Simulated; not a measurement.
Terminations of the (100) face of zinc-blende CdTe against the chemical potential of Te. Δμ(Te) runs from -0.93 eV (Cd-rich) to 0 (Te-rich), a span set by the bulk's formation energy; reservoirs: hcp Cd, trigonal Te. Values are surface energies in J/m², without vibrational terms. Labels give the top and bottom planes; both are relaxed in 1×1 cells, which rule out the reconstructions (dimers, ordered vacancies) that lower the energy of real polar faces. Other terminations than these are not in the comparison.

Computed with PBE (plane waves to 420 eV, PAW).

Terminations: Te / Te (excess 1 Te); Cd / Cd (excess 1 Cd).

Problem. Which termination is lowest at each limit, and at what surface energy?

Solution. Cd-rich: Cd / Cd (excess 1 Cd), 0.91 J/m²; Te-rich: Te / Te (excess 1 Te), 0.74 J/m².
